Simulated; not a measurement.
Starting geometry of a relaxation of a model of amorphous Zr₂₀O₄₂Ge, as a machine-learned potential (CHGNet) left it. It is a model cell: composition and starting density were chosen by hand, and all elements were melted together.

```xyz
63
Lattice="9.3393 0.0000 0.0000 0.0000 9.3393 0.0000 0.0000 0.0000 9.3393" Properties=species:S:1:pos:R:3 pbc="T T T"
Zr     2.6727     1.2986     3.3591
Zr     3.9852     8.7236     5.8726
Zr     5.8090     3.3977     8.7762
Zr     2.6834     2.9573     6.1919
Zr     8.9111     7.6527     8.2070
Zr     0.4895     8.8937     5.2153
Zr     8.5589     2.7110     2.1635
Zr     6.3267     6.7474     0.6179
Zr     5.5582     5.5173     6.3239
Zr     7.3853     6.5658     3.8302
Zr     2.1082     5.8964     7.2645
Zr     2.3653     3.6755     0.8852
Zr     8.0544     3.6759     5.3130
Zr     9.1318     3.6319     8.2965
Zr     0.2471     8.5993     1.9212
Zr     1.3560     5.2790     3.4635
Zr     6.5806     0.5585     3.6167
Zr     2.9496     8.5479     9.3146
Zr     4.1683     7.4816     3.0029
Zr     4.9204     3.8248     2.9085
O      2.0663     3.9074     8.1485
O      8.1277     0.6794     1.9232
O      1.2540     5.1950     1.4713
O      6.2328     1.3992     8.6113
O      6.3040     2.4050     2.5094
O      2.0840     4.8164     5.4490
O      3.6404     0.1627     7.7210
O      6.3293     8.0885     2.5908
O      4.4813     3.7578     7.0587
O      4.5603     7.6497     0.8956
O      0.8315     8.8671     9.2827
O      4.4763     0.2047     3.8030
O      8.6215     0.1997     6.9881
O      0.6188     2.5035     0.5104
O      0.0118     5.6216     8.0300
O      8.3349     7.2084     0.8651
O      3.6929     2.8630     4.4064
O      0.4221     3.0221     6.3754
O      2.2987     0.9609     5.5744
O      5.3753     7.0601     4.7634
O      3.4317     5.5373     3.0398
O      6.0984     5.5165     8.3566
O      7.6455     3.6699     0.5171
O      6.1473     5.6010     2.3421
O      3.5616     2.2309     1.8280
O      0.9984     7.5181     6.6338
O      2.6360     7.8908     4.5419
O      5.8876     0.4688     5.8810
O      2.5094     8.8248     2.0073
O      2.4043     6.7039     9.0291
O      6.0047     4.2600     4.6991
O      1.3112     3.1108     2.9929
O      7.3102     3.4665     7.2032
O      6.8291     8.0585     8.1429
O      3.9440     6.7981     6.8260
O      0.7638     0.5447     3.4754
O      4.4585     4.2130     0.7544
O      7.9254     8.5480     4.5426
O      8.0171     1.9981     4.2694
O      7.5954     5.8972     5.7692
O      0.2365     7.0960     3.4824
O      8.5751     4.6460     3.5003
Ge     6.8478     0.3635     7.3643
```

Computed with PBE, scalar-relativistic without spin-orbit coupling (plane waves to 420 eV, PAW). Sampling: the zone centre alone; Fermi-Dirac width 0.02 eV; no spin polarisation. The cell may change its shape at fixed volume.

Bonds are counted up to Zr-Zr 3.41 Å, Zr-O 2.92 Å, Zr-Ge 3.03 Å, O-O 1.58 Å, O-Ge 2.23 Å, Ge-Ge 2.81 Å. Two cations that share two anions don't count as bonded, nor two that share one unless they lie closer than Zr-Zr 3.32 Å, Zr-Ge 2.94 Å, Ge-Ge 2.57 Å.

Q: What does the relaxation do?

A: The energy falls by 39 meV/atom in 38 steps, and the largest force component goes from 0.57 to 0.029 eV/Å. Self-consistency was reached. Stress components of up to 2.5 GPa stay. Mean coordination at one set of cut-offs (metal atoms count anions alone where O, N, F or Cl are present): Zr 6.50 to 6.60, O 3.19 to 3.24, Ge 4.00 to 4.00.

Q: How do the atoms move (Å, apart from the cell's own change and a common shift)?

A: 
```csv
atom,dx,dy,dz
Zr6,-0.06,1.25,0.59
O45,-0.51,-0.96,-0.60
Zr11,0.03,0.84,-0.82
O50,-0.42,0.45,-0.58
O59,-0.01,-0.56,0.61
O33,-0.03,0.50,0.60
O46,-0.39,0.62,-0.17
O23,0.54,-0.26,-0.17
O57,-0.04,-0.59,0.19
O37,-0.29,0.21,-0.50
Zr12,-0.05,-0.54,-0.29
O58,0.12,-0.25,-0.54
O61,0.18,-0.57,-0.11
O25,0.23,0.14,0.52
Zr15,0.03,-0.20,0.53
O31,-0.02,0.06,0.55
Zr13,-0.40,-0.27,-0.27
Zr16,0.18,-0.47,-0.21
O49,-0.01,-0.39,0.37
O52,-0.07,-0.35,-0.38
O28,-0.27,0.24,-0.32
Zr5,0.33,0.07,0.31
O47,0.25,-0.04,0.37
O56,0.14,-0.10,0.37
O39,0.24,0.31,0.10
O62,0.02,-0.39,-0.11
O21,-0.07,-0.33,-0.18
O34,-0.20,0.01,-0.31
O30,-0.22,-0.29,-0.05
Zr4,0.16,0.31,-0.05
Zr2,0.17,0.24,0.16
O60,0.10,-0.26,-0.17
O24,-0.30,0.08,0.10
Zr14,-0.04,0.15,-0.27
O38,-0.10,-0.08,-0.28
Zr7,-0.03,-0.05,-0.29
O55,0.21,0.19,0.07
Zr10,0.19,-0.18,-0.08
O40,0.27,0.05,-0.05
Ge63,0.01,0.07,0.26
O48,0.15,-0.13,0.17
O51,-0.23,0.03,0.11
O36,0.00,-0.02,0.25
Zr18,-0.07,0.10,0.22
Zr9,0.15,0.18,0.05
O54,0.20,0.04,0.13
Zr20,0.04,0.23,0.02
Zr8,0.03,0.22,-0.02
O41,0.10,0.08,0.15
O26,-0.08,0.17,-0.02
O22,0.07,0.05,0.16
O29,0.02,0.17,-0.04
O27,-0.10,0.01,0.14
Zr1,-0.01,-0.14,-0.10
O43,-0.09,0.04,-0.12
O35,-0.09,0.10,-0.06
O32,0.03,0.10,0.11
O53,-0.07,0.01,-0.12
Zr17,0.07,-0.11,-0.04
Zr19,0.10,-0.02,0.07
O42,-0.06,0.07,0.08
Zr3,-0.02,0.10,-0.05
O44,0.01,0.07,-0.01
```
